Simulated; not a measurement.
Take CoBiO₃ (space group P4mm, No. 99; a = 3.680 Å, c = 4.132 Å; non-magnetic; a cell from a computed database, its experimental status unchecked) as the base.

The values are results of an electronic-structure code, PBEsol, PAW, cutoff 420 eV, no SOC, not measurements.

Base values:

The pressure is 0.0 GPa.

Now apply this change: every lattice vector is stretched by 2.01 %; the atoms relax in the strained cell.

Q: How does this affect the pressure and largest internal atomic displacement?

A: The pressure (mean of the normal stresses, compression positive) goes from zero to -7.8 GPa; the largest internal atomic displacement is 0.056 Å.

Whether these cells are dynamically stable was not tested. Starting moments died away, wholly or in part, for the base; another magnetic solution may exist. No Hubbard U is applied and the magnetic state is the run's own (CoBiO3 not spin-polarised; CoBiO3 non-magnetic); small cells can't hold the antiferromagnetic order that many such compounds have, so gaps and moments can be off. The final runs are not spin-polarised.
